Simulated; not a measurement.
Base system: NaCl in the rock salt structure (space group Fm-3m, No. 225; a = 5.6955 Å).

(Cell as relaxed with PBE.)

Levels (PAW): PBE (420 eV, no spin-orbit coupling); r2SCAN (500 eV, spin-orbit coupling left out).

Each level relaxes its own structure.

```json
[
 {"base": "volume per atom", "PBE": "23.09 Å³", "r2SCAN": "22.04 Å³"},
 {"base": "lattice parameter a", "PBE": "10.763 bohr", "r2SCAN": "10.597 bohr"},
 {"base": "band gap", "PBE": "5.00 eV", "r2SCAN": "5.97 eV"}
]
```

One thing is altered: an isotropic linear strain of +1.82 %; the atoms relax in the strained cell.

| quantity | PBE | r2SCAN |
|---|---|---|
| pressure | -11.3 kbar | ? |
| mean gap deformation potential ΔEg/Δln V | -3.6 eV | ? |
| shift of the gap caused by the change | -0.19 eV | ? |

**Question.** What does r2SCAN give?

**Answer.** 
- pressure, r2SCAN: -13.1 kbar
- mean gap deformation potential ΔEg/Δln V, r2SCAN: -4.1 eV
- shift of the gap caused by the change, r2SCAN: -0.22 eV

PBE's pressure lies 1.8 kbar above r2SCAN's; PBE's mean gap deformation potential ΔEg/Δln V lies 0.5 eV above r2SCAN's; PBE's shift of the gap caused by the change lies 0.03 eV above r2SCAN's. Neither level is exact; r2SCAN is the comparison here, not a measurement.

Gaps are Kohn–Sham eigenvalue differences; semilocal functionals usually give less than the measured gap. Stability against distortions was not tested.
